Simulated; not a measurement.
Base system: MoTe2 (space group P6_3/mmc, No. 194; layered, stacked along the Cartesian z axis).

```
MoTe2
1.0
    3.43402     0.00000     0.00000
   -1.71701     2.97395     0.00000
    0.00000     0.00000    13.32941
Te Mo
4 2
Cartesian
  1.71701   0.99132   5.14791
  0.00000   1.98263  11.81262
  0.00000   1.98263   8.18149
  1.71701   0.99132   1.51679
  1.71701   0.99132   9.99706
  0.00000   1.98263   3.33235
```

Cartesian axes are those of the cell as printed.

Calculations: PBEsol-D3(BJ)/PAW, no spin-orbit coupling.

One thing is altered: uniaxial strain ε_zz = +0.60 %, all other strain components held at zero; the atoms relax in the strained cell.

Task: Predict the stress tensor and what it implies for the stiffness.

Result: Stress of the strained cell less that of the base (GPa, compression positive):
```
  -0.15    0.00    0.00
   0.00   -0.15    0.00
   0.00    0.00   -0.61
```

Then −Δσ_ii/ε with ε = 0.0060 gives relaxed-ion elastic constants: C33 ≈ 102 GPa.

No phonon test of stability was made.
